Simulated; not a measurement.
An ideal cubic perovskite cell is held by its symmetry; such compounds can tilt or shift off centre at room temperature.

Input:

```yaml
crystal:
  lattice:
    - [3.96905, 0.00000, 0.00000]
    - [0.00000, 3.96905, 0.00000]
    - [0.00000, 0.00000, 3.96905]
  atoms:
    - { symbol: Ti, position: [0.50000, 0.50000, 0.50000] }
    - { symbol: Pb, position: [0.00000, 0.00000, 0.00000] }
    - { symbol: O, position: [0.50000, 0.00000, 0.50000] }
    - { symbol: O, position: [0.00000, 0.50000, 0.50000] }
    - { symbol: O, position: [0.50000, 0.50000, 0.00000] }
```

Space group of this cell: Pm-3m, cubic perovskite. The cell is taken as given; by r2SCAN its mean pressure is -4.7 GPa.

The current runs along the normal of the first two printed vectors, the (001) plane. All runs by the program, plane waves and PAW, without spin-orbit coupling; the base is r2SCAN.

```
run                                                      mean pressure (GPa)  gap (eV)  mid-gap κ (1/Å)
-------------------------------------------------------  -------------------  --------  ---------------
base                                                                    -4.7      1.95            0.202
all lengths scaled by 0.98                                               7.2      1.87            0.192
all lengths scaled by 1.02                                             -13.6      1.99            0.210
lengths across the current scaled by 0.98, ions clamped                  3.0      1.85            0.207
lengths across the current scaled by 1.02, ions clamped                -10.8       [?]              [?]
lengths along the current scaled by 0.97, ions clamped                   1.2       [?]              [?]
lengths along the current scaled by 1.03, ions clamped                  -9.2       [?]              [?]
```

**Question.** Fill in the missing entries.

**Answer.** 
- lengths across the current scaled by 1.02, ions clamped, gap (eV): 1.89
- lengths across the current scaled by 1.02, ions clamped, mid-gap κ (1/Å): 0.200
- lengths along the current scaled by 0.97, ions clamped, gap (eV): 1.78
- lengths along the current scaled by 0.97, ions clamped, mid-gap κ (1/Å): 0.184
- lengths along the current scaled by 1.03, ions clamped, gap (eV): 1.90
- lengths along the current scaled by 1.03, ions clamped, mid-gap κ (1/Å): 0.222
